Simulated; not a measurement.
Consider MgSe in the rock salt structure (space group Fm-3m, No. 225).

```
CELL_PARAMETERS angstrom
      0.00000     2.73608     2.73608
      2.73608     0.00000     2.73608
      2.73608     2.73608     0.00000
ATOMIC_POSITIONS crystal
  Se 0.00000 0.00000 0.00000
  Mg 0.50000 0.50000 0.50000
```

Cartesian axes are those of the cell as printed.

The values are results of r2SCAN, no spin-orbit coupling, not measurements.

For the base:

The smallest direct gap is 3.44 eV. The band gap is 2.48 eV. The pressure is 0.00 GPa.

Now apply this change: tensor shear ε_xy = −1.51 % (engineering shear γ = -0.0302), atoms relaxed at fixed cell.

What happens to the smallest direct gap?

The smallest direct gap falls by 0.17 eV, from 3.44 eV to 3.27 eV.

What does the calculation give for the band gap after the change?

The band gap decreases by 0.18 eV, from 2.48 eV to 2.30 eV.

How does this affect the pressure?

The pressure (mean of the normal stresses, compression positive) hardly moves (0.00 GPa against 0.02 GPa).

Estimate the effect on the energy relative to the base.

The energy grows by 2.8 meV/atom.

The cells carry an imposed strain or load. No phonon test of stability was made.
